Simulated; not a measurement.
**Pt3Ti: stress against strain**

Pt3Ti (L1_2, Pm-3m, 15.386 Å³/atom at rest) under an equal strain ε in the (111) plane with the normal axis free, as in a coherent film. PBE in a plane-wave DFT program (PAW, default set), 420 eV, 15×15×15 Γ-centred mesh, Fermi-Dirac smearing 0.10 eV; ions are relaxed within the symmetry of each cell. Stress is positive for a compressed cell.

Here s stands for strain and y for stress xx.

| strain (%) | stress xx (GPa) |
|---|---|
| -2.50 | ? |
| -1.00 | 4.90 |
| -0.50 | 2.37 |
| 0.00 | 0.00 |
| 0.50 | -2.22 |
| 1.00 | -4.28 |

Task: Fit y against s with a straight line, and predict the withheld value at s = -2.50.

Result: Means: s 0, y 0.154. About the means, the sum of products is -11.475 and the sum of squares of s is 2.5000; the slope is their ratio. Least squares gives y = 0.154 - 4.5900·s. Residuals (row less fit): 0.156, -0.079, -0.154, -0.079, 0.156; standard error 0.168 (degrees of freedom: 3). The slope gives the biaxial elastic modulus of this plane = 459 ± 11 GPa. At the withheld row, y = 0.154 - 4.5900 × (-2.5) = 11.629 GPa. The calculation gives 13.53 GPa, 1.901 GPa above the prediction (10.7 % of the range of y in the table). The row lies outside the fitted rows, so this is an extrapolation. From the scatter of the fitted rows alone, a prediction at this place has a standard error of 0.324 GPa, so the miss is 5.9 times that.

One order more, fitted to all 11 runs of the series, follows each within 0.03, so the miss is the next term of a smooth law. In a metal these values are sensitive to mesh and smearing; energies are taken to zero smearing, stresses follow the free energy. Rows are the converged runs of the series near zero and its far end; series whose fitted rows scatter by over a few per cent of the range, as at a crossing or softening among them, aren't shown in this form. Most that stay on the fit to the last digits aren't either.
